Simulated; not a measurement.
C, response to strain

Consider C in the diamond structure (space group Fd-3m, No. 227; a = 3.554 Å). Axes: x, y, z lie along the cube axes.

Strains are applied to the cell and any free atomic positions relax; under biaxial strain the out-of-plane vector relaxes too.

The values are results of PBEsol, no spin-orbit coupling, not measurements.

Notes on the quantities. energy relative to the base: free energy F.

| biaxial strain, plane normal [111], relaxed out of plane (%) | energy relative to the base (meV/atom) |
|---|---|
| 0 | 0.0 |
| 0.42 | ? |
| 0.83 | 3.0 |
| 1.25 | 6.7 |
| 2.08 | 18.3 |
| 2.5 | 26.2 |

### Question
Fit ΔE = Aε² + Bε³ (ε in %) to the rows shown and predict the withheld row.

### Answer
Least squares on the printed values gives A = 4.40 and B = -0.085 meV/atom (largest residual 0.0 meV/atom); this predicts 0.8 meV/atom, and the run gives 0.8 meV/atom, in agreement.

No phonon test of stability was made.
